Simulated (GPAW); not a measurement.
## Input and output of a self-consistent single point for Sc (P6_3/mmc, 4 atoms in the cell) (GPAW)

Level of theory: PBE, GPAW PAW datasets PBE (gpaw-data 1.0.1) (plane waves; GPAW).

The input file:

```python
from ase import Atoms
from ase.units import GPa
from gpaw import GPAW, PW, FermiDirac

atoms = Atoms(['Sc', 'Sc', 'Sc', 'Sc'],
              cell=[[3.221975, 0.000000, 0.000000],
                    [-1.610987, 2.790311, 0.000000],
                    [0.000000, 0.000000, 10.366723]],
              positions=[[0.000000, 0.000000, 0.000000],
                         [0.000000, 0.000000, 5.183362],
                         [-0.000001, 1.860208, 2.591681],
                         [1.610989, 0.930103, 7.775042]],
              pbc=True)

calc = GPAW(mode=PW(850),
            xc='PBE',
            kpts={'size': (8, 8, 3), 'gamma': True},
            occupations=FermiDirac(0.1),
            nbands=-8,
            convergence={'density': 1e-05},
            symmetry={'symmorphic': False, 'tolerance': 0.0005},
            maxiter=120)

atoms.calc = calc

energy = atoms.get_potential_energy()
print('Energy (eV):', round(energy, 6))
forces = atoms.get_forces()
print('Forces (eV/Ang):')
print(forces.round(5))
stress = atoms.get_stress()
print('Stress (GPa, Voigt):', (stress / GPa).round(4))
```

Log, with long lists cut:

```
Input parameters:
  convergence: {density: 1e-05}
  kpts: {gamma: True,
         size: (8, 8, 3)}
  maxiter: 120
  mode: {ecut: 850.0,
         name: pw}
  nbands: -8
  occupations: {fixmagmom: False,
                name: fermi-dirac,
                width: 0.1}
  symmetry: {symmorphic: False,
             tolerance: 0.0005}
  xc: PBE

species:
  Sc:
    name: Scandium
    Z: 21.0
    valence: 11
    core: 10
    charge: 0.0
    file: Sc.PBE.gz

    # Using partial waves for Sc as LCAO basis

Reference energy: -83155.532482  # eV

Spin-paired calculation

Convergence criteria:
 Maximum [total energy] change in last 3 cyles: 0.0005 eV / valence electron
 Maximum integral of absolute [dens]ity change: 1e-05 electrons / valence electron
 Maximum integral of absolute [eigenst]ate change: 4e-08 eV^2 / valence electron
 Maximum number of scf [iter]ations: 120

Symmetries present (total): 24
Symmetries with fractional translations: 12
192 k-points: 8 x 8 x 3 Monkhorst-Pack grid + [1/16,1/16,0.000000]
20 k-points in the irreducible part of the Brillouin zone
       k-points in crystal coordinates                weights
   0:     0.00000000    0.00000000    0.00000000          1/192
   1:     0.00000000    0.00000000    0.33333333          2/192
   2:     0.12500000    0.00000000    0.00000000          6/192
   [... 7 lines left out ...]
          ...
  19:     0.50000000    0.50000000    0.33333333          6/192

Wave functions: Plane wave expansion
  Cutoff energy: 850.000 eV
  Number of coefficients (min, max): 5227, 5293
  Pulay-stress correction: 0.000000 eV/Ang^3 (de/decut=0.000000)

Occupation numbers: Fermi-Dirac:
  width: 0.1000  # eV

Eigensolver

Densities:
  Coarse grid: 24*24*70 grid
  Fine grid: 48*48*140 grid
  Total Charge: 0.000000

Density mixing:
  Method: separate
  Backend: pulay
  Linear mixing parameter: 0.05
  old densities: 5
  Damping of long wavelength oscillations: 50

Hamiltonian:
  XC and Coulomb potentials evaluated on a 48*48*140 grid
  External potential:
    NoExternalPotential

XC parameters: PBE with 2 nearest neighbor stencil

Number of atoms: 4
Number of atomic orbitals: 52
Number of bands in calculation: 30
Number of valence electrons: 44
Bands to converge: occupied

Density initialized from atomic densities
  30 bands from LCAO basis set

Atomic positions and initial magnetic moments

Positions:
   0 Sc     0.000000    0.000000    0.000000    ( 0.0000,  0.0000,  0.0000)
   1 Sc     0.000000    0.000000    5.183362    ( 0.0000,  0.0000,  0.0000)
   2 Sc    -0.000001    1.860208    2.591681    ( 0.0000,  0.0000,  0.0000)
   3 Sc     1.610989    0.930103    7.775042    ( 0.0000,  0.0000,  0.0000)

Unit cell:
           periodic     x           y           z      points  spacing
  1. axis:    yes    3.221975    0.000000    0.000000    24     0.1163
  2. axis:    yes   -1.610987    2.790311    0.000000    24     0.1163
  3. axis:    yes    0.000000    0.000000   10.366723    70     0.1481

  Lengths:   3.221975   3.221974  10.366723
  Angles:   90.000000  90.000000 120.000003

Effective grid spacing dv^(1/3) = 0.1322

     iter     time        total  log10-change:
                         energy   eigst   dens
iter:   1 --:--:--   -18.590248
iter:   2 --:--:--   -18.659583   +0.13  -1.52
iter:   3 --:--:--   -18.476010   +0.18  -1.54
iter:   4 --:--:--   -18.543712   -0.42  -1.82
iter:   5 --:--:--   -18.553846   -0.76  -2.20
iter:   6 --:--:--   -18.624389   -0.94  -2.18
iter:   7 --:--:--   -18.547479   -1.25  -2.01
iter:   8 --:--:--   -18.540508   -1.45  -2.34
iter:   9 --:--:--   -18.542997c  -1.72  -2.48
iter:  10 --:--:--   -18.537940c  -1.82  -2.46
iter:  11 --:--:--   -18.541359c  -2.15  -2.89
iter:  12 --:--:--   -18.537290c  -2.27  -2.74
iter:  13 --:--:--   -18.539738c  -2.60  -2.93
iter:  14 --:--:--   -18.537536c  -2.26  -2.74
   [... 21 lines left out ...]
iter:  36 --:--:--   -18.536758c  -5.77  -4.46
iter:  37 --:--:--   -18.536758c  -6.68  -4.52
iter:  38 --:--:--   -18.536764c  -5.98  -4.55
iter:  39 --:--:--   -18.536762c  -6.99  -4.66
iter:  40 --:--:--   -18.536760c  -7.22  -4.82
iter:  41 --:--:--   -18.536761c  -7.53c -5.29c

Converged after 41 iterations.

Dipole moment: (0.000000, -0.000000, 0.000003) |e|*Ang

Energy contributions relative to reference atoms: (reference = -83155.532482)

Kinetic:         +3.453026
Potential:       -0.646835
External:        +0.000000
XC:             -21.839185
Entropy (-ST):   -0.237135
Local:           +0.614800
SIC:             +0.000000
--------------------------
Free energy:    -18.655329
Extrapolated:   -18.536761

Showing only first 2 kpts
 Kpt  Band  Eigenvalues  Occupancy
  0    20      6.57686    0.02322
  0    21      6.95861    0.00052
  0    22      7.00986    0.00031
  0    23      7.67861    0.00000

  1    20      6.54726    0.03109
  1    21      6.65653    0.01053
  1    22      7.40239    0.00001
  1    23      7.73391    0.00000

Fermi level: 6.13243

No gap
No difference between direct/indirect transitions
Energy (eV): -18.536761

Forces in eV/Ang:
  0 Sc    0.00000    0.00000    0.00000
  1 Sc    0.00000    0.00000    0.00000
  2 Sc    0.00000    0.00000    0.00000
  3 Sc    0.00000   -0.00000    0.00000

Stress tensor:
    -0.022049     0.000000     0.000000
     0.000000    -0.022049     0.000000
     0.000000     0.000000    -0.018404
Stress (GPa, Voigt): [-3.5327 -3.5327 -2.9486  0.      0.      0.    ]
```

The run converged in 41 iterations. GPAW prints stress with tension positive.

The starting cell was generated: these elements placed on a structure prototype, without a prior relaxation; it need not be a known phase or ordering of this composition. Its lattice was rescaled by a random factor within 2.5 % of one. With a pressure of about 3 GPa the cell is away from its equilibrium volume at this level.

Cost on one core of a shared machine: roughly 5 min.
